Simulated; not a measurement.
Step 1 of the relaxation of F on the C site in 2H silicon carbide, charge +1: positions (Å) and forces (eV/Å). These are PBE, PAW (plane waves to 420 eV) values and carry that method's errors. 2×2×2 shifted k-points, no spin polarisation. The relaxation began from the geometry relaxed at the charge before, with small random moves. Other starts of this defect can end lower.

```
96
Lattice="9.2765 0.0000 0.0000 0.0000 10.7116 0.0000 0.0000 0.0000 10.1479" Properties=species:S:1:pos:R:3:forces:R:3 pbc="T T T"
Si    -0.0083     1.8465    -0.2523    0.2567   -0.9298    0.7796
Si    -0.0261     3.8145     2.6239    1.2323   -0.7125   -0.0280
Si     1.7441     0.7131     2.6564   -0.3537    1.4835    0.0300
Si     1.5477     4.4703     0.0138    0.2075    0.0132   -0.2349
F     -0.0375     2.0305     1.5689    0.0762    0.1896   -0.8062
C      0.0248     3.5878     4.4531   -0.6389   -0.0204    0.2419
C      1.5461     0.9045     4.4869    0.3800   -0.7724    0.3617
C      1.5825     4.4733     1.9248   -0.8895    0.2228   -0.2151
Si    -0.0030     1.8001     5.0931   -0.1308   -0.4225   -0.8261
Si     0.0067     3.6021     7.5679    0.1616   -0.2545    0.3177
Si     1.5585     0.8799     7.5869   -0.0271    0.2340    0.1250
Si     1.5698     4.4653     5.0805    0.0523    0.2923    0.0501
C      0.0041     1.7911     6.9728   -0.0478    0.0516    0.4056
C     -0.0053     3.5833     9.5020    0.1290    1.2642   -0.7748
C      1.5400     0.9246     9.5263    0.2246   -0.4536   -0.4926
C      1.5612     4.4693     6.9714    0.0365    0.0811    0.1773
Si     0.0029     7.1443     0.0010    0.1108    0.0351    0.0098
Si     0.0078     8.8766     2.5447    0.0110    1.1439    0.0435
Si     1.5633     6.2748     2.5437   -0.0278   -0.2582    0.0910
Si     1.5692     9.8403    -0.0032   -0.6542   -0.2414   -0.1813
C      0.0067     7.1426     1.9088   -0.0833   -0.5263   -0.1278
C      0.0029     8.9238     4.4536    0.0897   -0.2703   -0.0334
C      1.5526     6.2508     4.4467    0.0624   -0.0140    0.0648
C      1.5440     9.8033     1.8717    0.2689   -1.0744    0.6562
Si    -0.0007     7.1293     5.0869    0.1338    0.1033   -0.0956
Si     0.0067     8.9145     7.6186   -0.0531    0.0246    0.2422
Si     1.5553     6.2571     7.6162   -0.0798   -0.1320   -0.0863
Si     1.5488     9.7828     5.1081    0.0630    0.6001   -0.3042
C     -0.0003     7.1356     6.9859    0.0805   -0.0065    0.0099
C      0.0065     8.9237     9.5336   -0.0735    0.3059   -0.1491
C      1.5483     6.2568     9.5150    0.0524   -0.1971    0.2230
C      1.5502     9.8077     6.9918   -0.0383   -0.1179    0.1921
Si     3.1095     1.7700    -0.0336   -0.2344    0.6314    1.0353
Si     3.0711     3.5648     2.5725    0.7179   -0.0095   -0.3690
Si     4.6369     0.8782     2.5575   -0.1519    0.1498   -0.1690
Si     4.6390     4.4716     0.0032   -0.0332   -0.1828    0.2821
C      3.1037     1.8120     1.9290   -0.2584   -0.8665   -0.5198
C      3.0931     3.5620     4.4484    0.1587    0.1531    0.3371
C      4.6415     0.8830     4.4517    0.0383    0.1588    0.1510
C      4.6428     4.4484     1.9177   -0.2856    0.0305    0.0306
Si     3.1154     1.7937     5.0970   -0.2326   -0.3104   -0.0593
Si     3.1033     3.5757     7.6204   -0.1885   -0.1450   -0.0308
Si     4.6461     0.8869     7.6272   -0.1185    0.0876   -0.1301
Si     4.6381     4.4632     5.0884   -0.0663   -0.0013   -0.1137
C      3.0987     1.7851     6.9918    0.1645    0.0809    0.1499
C      3.0984     3.5698     9.5221   -0.0956    0.0696    0.0773
C      4.6471     0.8911     9.5303    0.1446   -0.1325   -0.1767
C      4.6370     4.4600     6.9872    0.2057    0.0906    0.0417
Si     3.1018     7.1443     0.0024   -0.1516   -0.0493    0.0368
Si     3.1095     8.9020     2.5514   -0.1398    0.1929   -0.3784
Si     4.6471     6.2336     2.5486   -0.1434   -0.1065   -0.0866
Si     4.6456     9.8191     0.0029   -0.1561   -0.0689    0.1726
C      3.1020     7.1268     1.9043    0.2595    0.1119    0.0912
C      3.0968     8.9187     4.4475   -0.0260   -0.0511    0.1237
C      4.6446     6.2417     4.4545   -0.0229   -0.0394   -0.0579
C      4.6455     9.8163     1.9102   -0.1011   -0.1638    0.0245
Si     3.1068     7.1328     5.0855   -0.1779    0.0651   -0.0152
Si     3.0980     8.9234     7.6208    0.0415   -0.0279    0.0573
Si     4.6400     6.2472     7.6223    0.0607   -0.0107   -0.1156
Si     4.6404     9.8093     5.0863    0.0324    0.1474    0.0251
C      3.1008     7.1416     6.9924   -0.0185    0.0225   -0.0545
C      3.0911     8.9306     9.5278    0.2437    0.1002   -0.1456
C      4.6474     6.2481     9.5239   -0.1143    0.1085   -0.0433
C      4.6369     9.8195     6.9932    0.1360   -0.0687    0.0010
Si     6.1736     1.8035     0.0257    0.3948   -0.3472   -0.7457
Si     6.1554     3.5575     2.5739    0.6247   -0.0943   -0.7079
Si     7.5129     0.7292     2.6299    0.9389    1.0617    1.0443
Si     7.7134     4.4757    -0.0529    0.3130   -0.1554    1.0682
C      6.1797     1.7657     1.8837   -0.1587    0.3720    0.8206
C      6.1827     3.5675     4.4496   -0.0395   -0.0996    0.3098
C      7.6956     0.8818     4.5076    0.2657   -0.1266   -0.3972
C      7.7396     4.4399     1.9087   -1.2497    0.9065   -0.5305
Si     6.1735     1.7921     5.1045   -0.2141   -0.2385    0.0213
Si     6.1898     3.5753     7.6162   -0.1850   -0.1908    0.0542
Si     7.7229     0.8779     7.5894    0.0535    0.3220   -0.0298
Si     7.7116     4.4663     5.0856    0.2993    0.1822   -0.2018
C      6.1795     1.7861     6.9992    0.0309    0.1325    0.0140
C      6.1851     3.5685     9.5298   -0.1937    0.1685   -0.2244
C      7.7542     0.9137     9.4998   -0.9180   -0.3301    0.1625
C      7.7323     4.4672     6.9752   -0.1921    0.0272    0.1098
Si     6.1817     7.1448    -0.0028    0.1554   -0.1529    0.2300
Si     6.1700     8.8951     2.5544    0.2461    0.3854   -0.0560
Si     7.7231     6.2693     2.5426    0.0737   -0.4367   -0.0705
Si     7.7070     9.8226    -0.0260    0.8888    0.0908    0.7780
C      6.1791     7.1339     1.9114   -0.0540   -0.1301   -0.1746
C      6.1844     8.9178     4.4574   -0.0235   -0.0926    0.0082
C      7.7332     6.2507     4.4446   -0.1351   -0.0993    0.0793
C      7.7442     9.8009     1.9400   -0.4001   -1.2023   -1.0589
Si     6.1812     7.1366     5.0822    0.0928    0.0116    0.0244
Si     6.1866     8.9218     7.6232   -0.0836   -0.0503   -0.1961
Si     7.7314     6.2496     7.6106   -0.0059    0.1394   -0.0252
Si     7.7358     9.7866     5.1046   -0.2160    0.3449   -0.1716
C      6.1855     7.1360     6.9837   -0.0017    0.0472    0.1423
C      6.1848     8.9244     9.5270   -0.1390    0.0682   -0.1903
C      7.7370     6.2517     9.5161   -0.1601    0.1329   -0.0377
C      7.7383     9.8121     6.9952   -0.0269   -0.2540    0.1138
```

The cell's energy here lies 0.95 eV above the relaxed end, reached after 10 steps.
